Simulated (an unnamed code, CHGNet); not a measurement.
For SnSe (Fm-3m, No. 225; start mp-2693; another space group than a measured phase of this formula), the machine-learned potential CHGNet-r²SCAN (trained on r²SCAN data) gives:

| Property | Value |
|---|---|
| lattice constant a | 6.026 Å |
| enthalpy of formation | -0.448 eV/atom |

Problem. What does r²SCAN-D4 (plane waves, PAW; the unnamed code) give for the same quantities?

Solution. 
- lattice constant a: 5.993 Å (drops by 0.5 %)
- formation enthalpy: -0.474 eV/atom (moves by -0.026 eV/atom)

Changes are worked out from the printed values.

Unless a cell is named, each level is at its own relaxed cell (CHGNet-r²SCAN 27.35, r²SCAN-D4 26.91 Å³/atom).

Levels without +SOC leave out spin–orbit coupling, which shifts energies and cells of such heavy elements.

Caveats: the relaxation could not lower the start's symmetry, so the cell can be a saddle point above a distorted one (CHGNet-r²SCAN, r²SCAN-D4). The unnamed code's density-functional and Hartree–Fock values are scalar-relativistic unless marked +SOC, with PAW data made under PBE.

A start named mp-… is a Materials Project structure, which can be a computed phase never made.
